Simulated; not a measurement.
The reference is ScCuO₂ (space group P6_3/mmc, No. 194; a = 3.2029 Å, c = 11.2843 Å). Axes: x lies along a and z along c of the hexagonal cell.

All numbers come from an electronic-structure code, PBEsol, PAW, cutoff 420 eV, no spin-orbit coupling.

One thing is altered: a pure shear with ε_xz = ε_zx = 0.0040; the atoms relax in the strained cell.

Task: How does this affect the stress and electron mass?

Result: The stress (xx, yy, zz, yz, xz, xy; compression positive) amounts to (-0.01, 0.00, -0.01, 0.00, -0.14, 0.00) GPa; the electron mass amounts to 1.1 mₑ along x, 0.90 mₑ along y, 1.00 mₑ along z (at M).

The levels and masses belong to the bands next to the band gap. Masses are band curvatures over ±0.01 Å⁻¹ around the edge. Stability against distortions was not tested. No Hubbard U is applied. The final runs are not spin-polarised.
